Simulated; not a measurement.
# What Te → Ni does to CdTe

The reference is CdTe in the zinc blende structure (space group F-43m, No. 216; a = 6.619 Å).

Perturbation: full substitution Te → Ni; the structure is relaxed again.

Level of theory: PBE/PAW, scalar-relativistic without spin-orbit coupling, earlier PAW set. Settings: 14×14×14 k-points, 0.05 eV Fermi–Dirac smearing, for the changed cell.

```yaml
density: 5.80 g/cm³ (base 5.50 g/cm³)
space_group: F-43m (No. 216) (base F-43m (No. 216))
shortest_interatomic_distance: 2.514 Å (base 2.866 Å)
band_gap: zero (base 0.58 eV)
```

Cost of the whole job for the changed cell (relaxation, final SCF and bands): very roughly 2.8 core-minutes.

With Te present, leaving out spin-orbit coupling can change the band edges. Stability against distortions was not tested. As relaxed here, CdNi is a hypothetical phase, not in the database extracts checked. Starting moments died away, wholly or in part, for Te → Ni; another magnetic solution may exist. All final runs are without spin polarisation.
